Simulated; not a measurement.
# Au-slab (1×1) on WC-type WC(0001), W-ended-slab (1×1), started at antiparallel, shifted by (1/3,2/3) (facing Au atop W, held by symmetry; layers strained to one cell); the local minimum reached from a spacing of 2.7 Å, and another start can end elsewhere

Method: PBE+D3(BJ) (plane waves to 420 eV, PAW). Spin–orbit coupling is left out; with elements this heavy it can move edges by tenths of an eV. Its k-point mesh 18×18×1, Fermi–Dirac width 0.05 eV. A dipole correction is on.

| Property | Value |
|---|---|
| gap between facing atomic planes | 2.71 Å |
| step of the vacuum level across the stack (top less bottom) | +0.32 eV |
| in-plane strain of Au-slab against the same thin slab relaxed alone | +1.7 % |
| interaction energy of the frozen layers | -186.8 meV/Å² |
| interaction energy without the D3 term at this geometry | -104.7 meV/Å² |
| work functions of the lower and upper faces | 4.87 and 5.19 eV |

```yaml
crystal:
  lattice:
    - [2.86725, 0.00000, 0.00000]
    - [-1.43363, 2.48311, 0.00000]
    - [0.00000, 0.00000, 36.30300]
  atoms:
    - { symbol: W, position: [0.33333, 0.66667, 0.24720] }
    - { symbol: C, position: [0.66667, 0.33333, 0.28488] }
    - { symbol: W, position: [0.33333, 0.66667, 0.32460] }
    - { symbol: C, position: [0.66667, 0.33333, 0.36375] }
    - { symbol: W, position: [0.33333, 0.66667, 0.40308] }
    - { symbol: C, position: [0.66667, 0.33333, 0.44267] }
    - { symbol: W, position: [0.33333, 0.66667, 0.48083] }
    - { symbol: Au, position: [0.33333, 0.66667, 0.55545] }
    - { symbol: Au, position: [0.00000, 0.00000, 0.62363] }
    - { symbol: Au, position: [0.66667, 0.33333, 0.69005] }
    - { symbol: Au, position: [0.33333, 0.66667, 0.75782] }
```
